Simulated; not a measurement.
One system, several functionals: GaN (wurtzite), pyramidal I {10-11} plane, cut in the gap of 1.12 Å between Ga and N layers, slip along 1/3<11-23>

Plane waves (420 eV; r2SCAN 500 eV), PAW. Every level runs on PBE's geometry and lattice, references too; where a level's own lattice differs, its energies carry a bias. One fault in a tilted cell, atoms relaxed along the normal alone, height held. The relaxation kept the symmetry of its start, so a lower minimum of less symmetry isn't excluded. Γ-centred 8×5×2 mesh, Fermi-Dirac smearing of 0.05 eV. No spin-orbit coupling.

| level | highest fault energy of the shifts 1/6, 1/3, 1/2 and 2/3 (J/m²) | pressure of the bulk reference at PBE's lattice (GPa) | cost of a single point against PBEsol's (rough) |
|---|---|---|---|
| LDA | 3.44 | -11.0 | 1 |
| PBEsol | 3.31 | -5.9 | 1 |
| PBE | 3.29 | 0.0 | like PBEsol |
| r2SCAN | 3.57 | -6.1 | 2 |
